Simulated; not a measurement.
Here is the system:

```yaml
crystal:
  lattice:
    - [-1.78938, 1.88489, 4.73814]
    - [1.98041, -1.88489, 4.81353]
    - [1.78938, 1.88489, -4.73814]
  atoms:
    - { symbol: Ti, position: [0.74989, 0.26264, 0.51275] }
    - { symbol: Ti, position: [0.00011, 0.98736, 0.98725] }
    - { symbol: O, position: [0.54280, 0.02786, 0.48506] }
    - { symbol: O, position: [0.79278, 0.79961, 0.00683] }
    - { symbol: O, position: [0.20720, 0.22214, 0.01494] }
    - { symbol: O, position: [0.95722, 0.45039, 0.49317] }
```

No spin polarisation.

Method: PBEsol (PAW; 420 eV plane waves; no SOC). k-mesh 12×12×12 (Γ-centred); smearing 0.05 eV (Fermi–Dirac).

Q: Predict the pressure, gap character and band gap.

A: The pressure (mean of the normal stresses, compression positive) comes out as -0.12 GPa and the gap character comes out as indirect, L₂–Γ (13 % along) → Γ. The band gap is 2.12 eV.

The cells carry an imposed strain or load. No phonon test of stability was made. The final runs are not spin-polarised. The cell was made from TiO2 in the anatase structure (space group I4_1/amd, No. 141) by this change: tensor shear ε_xz = +2.00 %.
